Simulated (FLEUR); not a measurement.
Input and output of a self-consistent single point for MgSe (Fm-3m, 2 atoms in the cell) (FLEUR).

Computed with FLEUR with PBEsol, all-electron FLAPW (FLEUR), scalar-relativistic valence.

```xyz
2
Lattice="0.0000 2.7026 2.7026 2.7026 0.0000 2.7026 2.7026 2.7026 0.0000" Properties=species:S:1:pos:R:3 pbc="T T T"
Mg     0.0000     0.0000     0.0000
Se     2.7026     2.7026     2.7026
```

Reference input (self-consistent single point, DFT, PBE, all-electron FLAPW (FLEUR), scalar-relativistic valence): Kmax = 4.3 1/bohr; GmaxXC = 17.2 1/bohr; xcFunctional = pbe; jspins = 1; l_soc = F; mode = hist; fermiSmearingEnergy = 0.0001 Htr; mesh (inpgen div1-3) = 9 9 9; inpgen gamma flag = false; Gmax = 17.2 1/bohr; numbands = 0; maxIterBroyd = 25. This run's input differs from it in these lines:

```diff
@@ -14,2 +14,3 @@
 &comp jspins=1 /
+&exco xctyp='PBEs' /
 &kpt div1=9 div2=9 div3=9 /
@@ -26,3 +27,3 @@
       <coreElectrons ctail="T" frcor="F" kcrel="0" coretail_lmax="0"/>
-      <xcFunctional name="pbe" relativisticCorrections="F"/>
+      <xcFunctional name="PBEs" relativisticCorrections="F"/>
       <magnetism jspins="1"/>
```

The program printed (abridged):

```
 Iteration:     1   Distance:       5.52877909 me/bohr^3
 Iteration:     2   Distance:       5.09426182 me/bohr^3
 Iteration:     3   Distance:       2.40203359 me/bohr^3
 Iteration:     4   Distance:       0.93982273 me/bohr^3
 Iteration:     5   Distance:       0.93020172 me/bohr^3
   [... 5 lines left out ...]
 Iteration:    11   Distance:       0.00031136 me/bohr^3
 Iteration:    12   Distance:       0.00025182 me/bohr^3
 Iteration:    13   Distance:       0.00001604 me/bohr^3
 Iteration:    14   Distance:       0.00000179 me/bohr^3
 Run finished successfully
 Stop message:
   Structural relaxation: Done

[file out, last iteration]
             iter=     15
[...]
          total density-effective poten   -4.1940972741E+03
          total charge density-energy d   -1.0245697342E+02
 Updated energy parameters for spin:           1
[...]
 fermi energy and band-weighting factors:

[...]
FERMIE:
          first approx. to ef    (T=0)  :   0.218708 htr   (energy of the highest occ. eigenvalue)
          number of occ. states  (T=0)  :        455
          first approx. to seigv (T=0)  : -27.450288 htr
          sum of weights of occ. states :  13.000000
          sum of semicore charge        :   0.000000 e
FERHIS:  Fermi-Energy by histogram:
          bandgap                     :   0.079487 htr
   [... lines left out ...]
          charge neutrality (T=0)     :   0.000000    (zero if the highest occ. eigenvalue is "entirely" occupied)
 Direct bandgap for spin            1 :   0.10293265991340717       Htr
 ---->    free energy=                     -2628.5822936593 htr
   [... lines left out ...]
      extrapolation for T->0
 ---->    total electron energy=           -2628.5822936593 htr
 ***** TOTAL FORCES ON ATOMS *****
 TOTAL FORCE FOR ATOM TYPE=  1  X=  0.000   Y=  0.000   Z=  0.000
                       FX_TOT= 0.000000 FY_TOT= 0.000000 FZ_TOT= 0.000000
 TOTAL FORCE FOR ATOM TYPE=  2  X=  5.107   Y=  5.107   Z=  5.107
                       FX_TOT= 0.000000 FY_TOT= 0.000000 FZ_TOT= 0.000000
 Structural relaxation: Done
```

The run converged in 14 iterations. FLEUR gives forces in its relaxation mode, with a further iteration, so its stop message speaks of a relaxation. Against the reference run the gap on the mesh goes from 2.212 to 2.163 eV. The odd 9 × 9 × 9 mesh has no point at X, where rocksalt MgSe has its conduction band minimum, so both values lie above the true indirect gap of their functional.

The starting cell comes from a database of computed structures (which also holds hypothetical and non-ambient phases and stackings), without a prior relaxation at this level. Its lattice was rescaled by a random factor within 2.5 % of one. Values depend on the basis (sphere radii, cutoffs, local orbitals), which need not be converged.
